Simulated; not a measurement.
## Cs2AgBiBr6: pressure series

Consider Cs$_{2}$AgBiBr$_{6}$ (space group Fm-3m, No. 225).

```
Cs2AgBiBr6
1.0
    0.00000     5.67150     5.67150
    5.67150     0.00000     5.67150
    5.67150     5.67150     0.00000
Cs Ag Bi Br
2 1 1 6
Cartesian
  2.83575   2.83575   2.83575
  8.50726   8.50726   8.50726
  5.67150   5.67150   5.67150
  0.00000   0.00000   0.00000
  2.85714   5.67150   5.67150
  8.48586   5.67150   5.67150
  5.67150   2.85714   5.67150
  5.67150   8.48586   5.67150
  5.67150   5.67150   2.85714
  5.67150   5.67150   8.48586
```

Cell and atoms are relaxed at each pressure.

Computed with r2SCAN, PAW, 500 eV (without spin-orbit coupling).

```
pressure (GPa)  volume per atom (Å³/atom)
--------------  -------------------------
-2                                 40.919
-1                                 38.232
0                                  36.486
1.8                                34.342
4.2                                     ?
9                                  29.657
18                                 26.629
45                                 22.125
60                                 20.674
```

Problem. Fit the third-order Birch–Murnaghan form P(V) = (3B₀/2)[(V₀/V)^(7/3) − (V₀/V)^(5/3)]·[1 + (3/4)(B₀′ − 4)((V₀/V)^(2/3) − 1)] (squares taken in P) to the rows shown and predict the withheld row.

Solution. Least squares on the printed values gives V₀ = 36.609 Å³/atom, B₀ = 26.0 GPa, B₀′ = 4.8; this predicts 32.448 Å³/atom, and the run gives 32.320 Å³/atom, 0.128 lower.

The mesh was chosen for an insulator and is coarse for any pressure at which the gap closes. Load acts through the strain it causes; cell and atoms are relaxed under it. Stability against distortions was not tested. No other phases were tried under pressure. The final runs are not spin-polarised.
